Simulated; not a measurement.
Given:

```
KCl
1.0
    0.00000     3.19072     3.14286
    3.19072     0.00000     3.14286
    3.19072     3.19072     0.00000
K Cl
1 1
Direct
  0.00000   0.00000   0.00000
  0.50000   0.50000   0.50000
```

No spin polarisation.

Calculations: PBE (plane waves to 420 eV, PAW, without spin-orbit coupling). Γ-centred 9×9×9 mesh, Fermi–Dirac width 0.05 eV.

**Question.** Predict the band gap.

**Answer.** 5.09 eV.

**Question.** What is the computed electron mass?

**Answer.** 0.45 mₑ (at Γ).

The cells carry an imposed strain or load. Masses are band curvatures over ±0.01 Å⁻¹ around the edge. Whether these cells are dynamically stable was not tested. The cell was made from KCl in the rock salt structure (space group Fm-3m, No. 225) by this change: uniaxial strain ε_zz = −1.50 %.

The program is a first-principles code.
